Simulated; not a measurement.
We consider HgSe (P3₂21, No. 154, 6 atoms in the cell; start mp-1018722; a measured phase of this formula has another space group), described by r²SCAN0 (PAW).

Run with plane-wave cutoff 520 eV, 6×6×4 k mesh (along the axes of the cell as run), Fermi–Dirac smearing 0.01 eV, scalar-relativistic PAW data made under PBE.

Cell (relaxed with PBEsol):

Space group P3₂21 (No. 154); a = 4.2597 Å, b = 4.2597 Å, c = 9.6688 Å, α = 90.00°, β = 90.00°, γ = 120.00°

```csv
atom,site,symmetry,x,y,z
Hg,3a,.2.,0.3262,0.3262,0.0000
Se,3b,.2.,0.4734,0.4734,0.5000
```

What does this level give for the band gap and smallest direct gap on the k points sampled?


- band gap = 1.93 eV (on the SCF k mesh)
- smallest direct gap on the k points sampled = 2.04 eV

Note: cell and atoms aren't relaxed at this level (largest force component 0.28 eV/Å, pressure 0.8 GPa).

Spin–orbit coupling is not included; with these elements it can move the gap by several tenths of an eV or more.

The computed numbers hold no vibrational or temperature effects.

Cost on a shared machine: roughly 12 core-minutes.

A start named mp-… is a Materials Project structure, which need not be a measured phase.

The program is a code for electronic structure.
